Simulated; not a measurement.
The reference is InP in the zinc blende structure (space group F-43m, No. 216).

```
InP
1.0
    0.00000     2.97976     2.97976
    2.97976     0.00000     2.97976
    2.97976     2.97976     0.00000
In P
1 1
Direct
  0.00000   0.00000   0.00000
  0.25000   0.25000   0.25000
```

Cartesian axes are those of the cell as printed.

Level of theory: PBE, without spin-orbit coupling.

The change: the cell is stretched by 1.00 % along z with no lateral relaxation, atoms relaxed at fixed cell.

Question: Predict the stress tensor and what it implies for the stiffness.

Answer: Stress of the strained cell less that of the base (GPa, compression positive):
```
  -0.44    0.00    0.00
   0.00   -0.44    0.00
   0.00    0.00   -0.86
```

Then −Δσ_ii/ε with ε = 0.0100 gives relaxed-ion elastic constants: C33 ≈ 86 GPa, C13 ≈ 44 GPa and C23 ≈ 44 GPa.

No phonon test of stability was made.
